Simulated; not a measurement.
Band offsets of GaAs less Si at a (110) junction, both in the zinc blende type on the lattice of Si (GaAs strained to it in the plane and relaxed along the normal), plain interfaces, from a 7/7 superlattice relaxed at PBE. Every level ran on that geometry; hybrids on coarser meshes.

Levels used, each named beside its values: PBE (plane waves to 420 eV, PAW); r2SCAN (plane waves to 500 eV, PAW); HSE06 (plane waves to 420 eV, PAW); HSE06 with spin-orbit coupling (plane waves to 420 eV, PAW). Geometries and values that name no level are of the first. Values not marked SOC have no spin–orbit coupling; PBE gaps are too small against experiment. Its k-point mesh 8×6×1, Fermi–Dirac width 0.01 eV. HSE06 ran on meshes of its own (5×4×5, 4×3×1, 4×3×4); its edges and gaps are taken over the mesh and over extra points off it, mostly where PBE has its edges.

```tsv
level	valence offset (eV)	conduction offset (eV)	alignment
PBE	+0.36	+0.06	type II
r2SCAN	+0.33	+0.20	type II
HSE06 edges, PBE line-up	___	___	___
HSE06	___	___	type II
HSE06+SOC	___	___	___
```

**Question.** Some entries are withheld; supply them.

**Answer.** 
- HSE06 edges, PBE line-up, valence offset (eV): +0.30
- HSE06 edges, PBE line-up, conduction offset (eV): +0.16
- HSE06 edges, PBE line-up, alignment: type II
- HSE06, valence offset (eV): +0.35
- HSE06, conduction offset (eV): +0.21
- HSE06+SOC, valence offset (eV): +0.39
- HSE06+SOC, conduction offset (eV): +0.20
- HSE06+SOC, alignment: type II

Against the last row, PBE's valence offset differs by -0.03 eV and its conduction offset by -0.14 eV (PBE less that row).
